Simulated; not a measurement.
Response to strain in Au

Base system: Au in the fcc (Cu type) structure (space group Fm-3m, No. 225; a = 4.1579 Å; relaxed with 0.1 eV smearing). Axes: x, y, z lie along the cube axes.

Strains are applied to the cell and any free atomic positions relax; under biaxial strain the out-of-plane vector relaxes too; under stress the whole cell relaxes.

Level of theory: PBE, no spin-orbit coupling.

Candidates:
(a) strain tensor (xx, yy, zz, yz, xz, xy) = (−1.44, −0.47, +0.59, +0.46, −0.51, +0.21) %
(b) isotropic strain +5.51 %
(c) biaxial strain −3.74 %, plane normal [001], relaxed out of plane
(d) uniaxial stress, 5 GPa tension along x
(e) uniaxial strain ε_yy = +2.13 %

Notes on the quantities. energy relative to the base: free energy F.

Task: Order them by energy relative to the base, lowest first.

Result: (a) strain tensor (xx, yy, zz, yz, xz, xy) = (−1.44, −0.47, +0.59, +0.46, −0.51, +0.21) % (+1.9 meV/atom), (e) uniaxial strain ε_yy = +2.13 % (+3.6 meV/atom), (c) biaxial strain −3.74 %, plane normal [001], relaxed out of plane (+14 meV/atom), (d) uniaxial stress, 5 GPa tension along x (+23 meV/atom), (b) isotropic strain +5.51 % (+163 meV/atom)

Beyond what the load breaks, stability against distortions was not tested.
